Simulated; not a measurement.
This concerns the formation energy of BAs (zinc blende, F-43m) from the elements. Reaction: B (R-3m) + As (R-3m) → BAs (zinc blende). The sign is products less reactants. The value is per atom of the solid.

BAs (zinc blende, F-43m), 2 atoms in the cell, k-point mesh 12×12×12 on the run's own vectors.
Space group F-43m (No. 216); a = 4.7644 Å, b = 4.7644 Å, c = 4.7644 Å, α = 90.00°, β = 90.00°, γ = 90.00°

```tsv
atom	site	symmetry	x	y	z
B	4d	-43m	0.7500	0.7500	0.7500
As	4a	-43m	0.0000	0.0000	0.0000
```
(The calculation used a cell of 2 atoms; values per cell refer to that cell.)

B (R-3m), 12 atoms in the cell, k-point mesh 8×8×8 on the run's own vectors. Conventional cell: a = 4.8609 Å, b = 4.8609 Å, c = 12.4623 Å, α = 90.00°, β = 90.00°, γ = 120.00°.

As (R-3m), 2 atoms in the cell, k-point mesh 12×12×12 on the run's own vectors. Conventional cell: a = b = 3.784 Å, c = 10.104 Å, α = β = 90.00°, γ = 120.00°.

All numbers come from an electronic-structure code, plane waves with PAW, the program's default PAW set, cutoff 420 eV, 500 eV for r2SCAN. The structures are at rest with PBE+D3(BJ); other levels are single points on them. HSE06 runs on coarser k-point meshes, mended by the PBE difference between the two meshes. Neutral cells; Fermi-Dirac smearing of at most 0.05 eV in the solids, energies taken to zero width. The lattices are those relaxed with PBE+D3(BJ), so at other levels the solids can be strained, which adds to the spread. A dispersion term (D3(BJ), or D4 for r2SCAN) was computed beside these levels and is taken off wherever the name lacks it. Static lattices, no vibrational contributions. Cells are local rest points, mostly with their start's symmetry.

Estimate the value that r2SCAN returns for this input.

-0.12 eV/atom, for B (R-3m) + As (R-3m) → BAs (zinc blende).

List the value at the remaining levels and say how far they part.


```csv
Level,value (eV/atom),less r2SCAN
PBE,-0.03,0.09
r2SCAN+D4,-0.13,-0.01
HSE06,-0.13,-0.01
```

The levels shown span 0.10 eV/atom, from r2SCAN+D4 (-0.13) to PBE (-0.03).
